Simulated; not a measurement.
cubic perovskite LaAlO3, (001) cell, strained to SrTiO3 (LaAlO3 held in this type, which need not be the stable form; untilted and non-polar, as the cell's symmetry holds it, where a distortion can lie lower; held in plane at the lattice of SrTiO3): strain +3.26 and +3.26 % in plane, -2.28 % along the normal after relaxing.

```
CELL_PARAMETERS angstrom
      3.93647     0.00000     0.00000
      0.00000     3.93647     0.00000
      0.00000     0.00000     3.72548
ATOMIC_POSITIONS crystal
  La 0.00000 0.00000 0.00000
  O  0.50000 0.50000 0.00000
  Al 0.50000 0.50000 0.50000
  O  0.50000 0.00000 0.50000
  O  0.00000 0.50000 0.50000
```

Levels used, each named beside its values: PBE (plane waves to 420 eV, PAW); HSE06 (plane waves to 420 eV, PAW). Geometries and values that name no level are of the first. No spin–orbit coupling; PBE gaps are too small against experiment. Its k-point mesh 8×8×8, Fermi–Dirac width 0.01 eV. HSE06 ran on meshes of its own (5×5×5); its edges and gaps are taken over the mesh and over extra points off it, mostly where PBE has its edges.

All levels ran on one geometry.

```json
[
 {"level": "PBE", "mesh": "8×8×8", "gap (eV)": "2.93", "valence edge over the mean potential (eV)": "5.39", "conduction edge (eV)": "8.32"},
 {"level": "HSE06", "mesh": "5×5×5", "gap (eV)": "…", "valence edge over the mean potential (eV)": "…", "conduction edge (eV)": "…"}
]
```

Problem. Fill in the missing entries.

Solution. 
- HSE06, gap (eV): 4.21
- HSE06, valence edge over the mean potential (eV): 4.38
- HSE06, conduction edge (eV): 8.59
